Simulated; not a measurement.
Reference: PbI₂ (R-3m), PBEsol+D3BJ with spin-orbit coupling, rigid bands (plane waves, PAW); axes and stresses refer to this cell.

```xyz
3
Lattice="2.2141 1.2783 6.8314 -2.2141 1.2783 6.8314 0.0000 -2.5566 6.8314" Properties=species:S:1:pos:R:3 pbc="T T T"
Pb     0.0000     0.0000     0.0000
I      0.0000     0.0000    15.5589
I      0.0000     0.0000     4.9353
```

hole conductivity mass: 0.41 mₑ
electron mass along x: 0.23 mₑ
band gap: 1.18 eV

**Question.** Change: uniaxial stress zz = 1 GPa (compression positive). What happens to hole conductivity mass, electron mass along x, band gap?

**Answer.** hole conductivity mass falls to 0.39 mₑ; electron mass along x goes up to 0.25 mₑ; band gap drops to 1.12 eV.

Masses are for dilute carriers at 300 K, harmonic means over directions unless an axis is named. Stresses and pressures are the targets of the relaxation.  The structure type is held under load, also where the real crystal would transform.

Formula and space group known from diffraction (Crystallography Open Database), not checked to be the room-temperature form: PbI2 (R-3m). PBEsol with a dispersion correction tends to overbind, so the cell can be several per cent short, in bad cases over ten, which usually narrows a gap: PbI2 (R-3m).
